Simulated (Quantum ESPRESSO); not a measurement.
**Variants of one calculation on YTe (Fm-3m, 2 atoms in the cell)**

```
YTe
1.0
   -3.04000     0.00000     3.04000
    0.00000     3.04000     3.04000
   -3.04000     3.04000     0.00000
Y Te
1 1
Cartesian
 -3.04000   3.04000   3.04000
  0.00000   0.00000   0.00000
```

Base run A: PBEsol, SSSP 1.1.2 efficiency (PBE) pseudopotentials in Quantum ESPRESSO, self-consistent single point.

Its settings: ecutwfc = 40 Ry; ecutrho = 320 Ry; occupations = smearing; smearing = gauss; degauss = 0.0036749 Ry; input_dft = pbesol; potentials = {Y: Y_pbe_v1.uspp.F.UPF, Te: Te_pbe_v1.uspp.F.UPF}; K_POINTS = automatic 6 6 6 0 0 0; conv_thr = 1e-10 Ry.

The starting cell comes from a database of published, mostly measured structures (it also holds non-ambient and calculated ones), without a prior relaxation at this level.

ΔF is the free energy per atom less that of run A. A dash stands where there is no value to compare (another energy zero or no entropy term, no result, no spin, no clean gap, or a mesh too coarse for one). Absolute energies have different zeros for different potentials, functionals, Hubbard and dispersion terms and are not compared across them.

Run A gave: pressure (GPa) 0.11; k-points 16; valence electrons 17.

Runs:
- B: vdw_corr: default → grimme-d3; dftd3_version: default → 4; dftd3_threebody: default → true [PBEsol-D3(BJ) with three-body term]
- C: degauss: 0.0036749 Ry → 0.0073499 Ry
- D: 1 x 1 x 2 supercell, mesh divided to match; K_POINTS: automatic 6 6 6 0 0 0 → automatic 6 6 3 0 0 0
- E: degauss: 0.0036749 Ry → 0.0147 Ry
- F: ecutrho: 320 Ry → 120 Ry
- G: nbnd: default → 25
- H: ecutwfc: 40 Ry → 24 Ry; ecutrho: 320 Ry → 192 Ry
- I: mixing_ndim: default → 2
- J: tqr: default → true
- K: nosym: default → true; noinv: default → true

**Question.** What does run J change against A?

**Answer.** The free energy is nearly the same (within 1 meV/atom) and the pressure goes from 0.11 to 0.54 GPa.

**Question.** What does run B change against A?

**Answer.** The pressure goes from 0.11 to -2.35 GPa.

**Question.** What does run H change against A?

**Answer.** The free energy rises by 29.3 meV/atom and the pressure goes from 0.11 to -0.40 GPa.

```tsv
run	ΔF (meV/atom)	pressure (GPa)	k-points	valence electrons
A	0.00	0.11	16	17
B	–	-2.35	16	17
C	-0.89	0.09	16	17
D	0.00	0.11	16	34
E	-4.8	0.10	16	17
F	-0.53	0.11	16	17
G	0.00	0.11	16	17
H	29.3	-0.40	16	17
I	0.00	0.11	16	17
J	-0.01	0.54	16	17
K	0.00	0.11	216	17
```
